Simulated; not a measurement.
A self-consistent single point of a (110) slab of ScAl3 (cut from a parent of space group no. 221; 8 atoms in the cell) with the program.

Level of theory: PBE (plane waves, PAW).

```
CELL_PARAMETERS angstrom
      4.08781     0.00000     0.00000
      0.00000     5.78104     0.00000
      0.00000     0.00000    18.33580
ATOMIC_POSITIONS crystal
  Sc 0.00502 0.61727 0.45971
  Sc 0.00305 0.12686 0.61778
  Al 0.49695 0.86620 0.38082
  Al 0.49322 0.37882 0.37978
  Al 0.00049 0.12161 0.46254
  Al 0.50680 0.38530 0.53864
  Al 0.50182 0.87933 0.54278
  Al 0.99264 0.62461 0.61795
```

Reference input (self-consistent single point, DFT, PBE, plane waves, default PAW files): basis.ecutwfc = 30.9 Ry; kpoints.mp_grid.grid = 7 5 1; hamiltonian.xc = pbe; hamiltonian.pseudopotentials = {kind: paw} (the program's default PAW files); scf.occupations.method = fermi_dirac; scf.occupations.width = 0.0073 Ry; efield.axis = 3; efield.dipole_correction = true. This run's input differs from it in these lines:

Input:
```diff
@@ -15,3 +15,3 @@
 basis:
-  ecutwfc: 30.9 Ry
+  ecutwfc: 18.4 Ry
 kpoints:
```

The program printed (abridged):

```
SCF iter   1: F=—  HF=-7494.585948 eV  |F-HF|=—  |Δ(HF+E_count)|=         —  Δρ=4.37e-3  dr2=7.03e-2  ethr=1.77e-3  p=0.081 e·Å  D=3.39e-2 V/Å  ΔV_dip=-0.62 eV  dr2_dipole=6.96e-3  V_vac-E_F(+/−)=3.54/4.16 eV  ⟨swp⟩=8.9  Hψ=2924  notcnv=0
all-band conjugate gradients solve this SCF's bands
efield: sawtooth ramp at fractional position 0.9489 (placed from the atoms, in the widest stretch of the axis that holds none …
   [... lines left out ...]
WARN: efield: at this solve's end the planar-averaged density reaches 1.14e-5 e/Å³ inside the ramp window [0.8943, 0.1034] (bound 1e-5 e/Å³) …
SCF 1 converged in 7 iterations: F = -7494.581497 eV  dr2 = 6.41e-8
Free energy (F): -7494.581497 eV
Internal energy: -7494.429859 eV  (E = F + TS)
E sigma→0 (E₀):  -7494.505678 eV
Entropy (-TS):   -0.151638 eV (-18.955 meV/atom)
Fermi energy:    0.295088 eV
Dipole field:    D = 0.021585 V/Å  (p = 0.051688 e·Å, saw-weighted, corrected)
Work function:   Φ+ = 3.6952 eV   Φ− = 4.0912 eV
Levels:          The Fermi level and band energies are counted from a zero that moves with the ramp; work functions are not
Vacuum region:   at the solve's end the planar-averaged density reaches 1.14e-5 e/Å³ inside the ramp window [0.8943, 0.1034] (bound 1e-5 e/Å³)
--- Forces (eV/Å), atoms counted from 1 ---
  atom   1  Sc    -0.17823640     0.47201296    -0.01077726
  atom   2  Sc     0.00973340     0.13125030     0.28487470
  atom   3  Al     0.07661962     0.67454145     0.24117139
  atom   4  Al     0.13129290    -0.74564815     0.17321896
  atom   5  Al     0.00048103    -0.07138855    -1.08642807
  atom   6  Al    -0.13607116    -0.33479476     0.32747815
  atom   7  Al     0.00459107    -0.19470760    -0.10533180
  atom   8  Al     0.09159305     0.06872260     0.17593259
```

The run converged in 7 iterations. Against the reference run the free energy rises by 149 meV/atom and the largest force hardly changes (1.083 to 1.089 eV/Å). That doesn't make the forces converged: along z, the force on atom 4 falls from 0.281 to 0.173 eV/Å, and that on atom 8 rises from 0.072 to 0.176 eV/Å.

The starting cell comes from a database of computed structures (which also holds hypothetical and non-ambient phases and stackings), without a prior relaxation at this level. The slab is cut from that crystal, and its faces are unrelaxed. Its atoms were displaced at random. Forces in this geometry exceed 1 eV/Å. The cutoff lies below the one recommended for these files.
